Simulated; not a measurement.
The reference is Cu in the fcc (Cu type) structure (space group Fm-3m, No. 225; a = 3.6290 Å; relaxed with 0.1 eV smearing). Axes: x, y, z lie along the cube axes.

The values are results of plane-wave PAW DFT at the PBE level (unnamed code 420 eV), scalar-relativistic without spin-orbit coupling, earlier PAW set, not measurements.

Base values:

| Quantity | Result |
|---|---|
| Volume per atom | 11.95 Å³ |

One thing is altered: biaxial strain −3.29 %, plane normal [111], relaxed out of plane (Cartesian); in-plane vectors clamped, the third vector and the atoms free.

Predict the new volume per atom.

The volume per atom drops by 0.51 Å³, from 11.95 Å³ to 11.44 Å³.

Estimate the effect on the in-plane stress.

The mean in-plane stress (compression positive) amounts to +11.2 GPa.

Stability against distortions was not tested. The final runs are not spin-polarised.
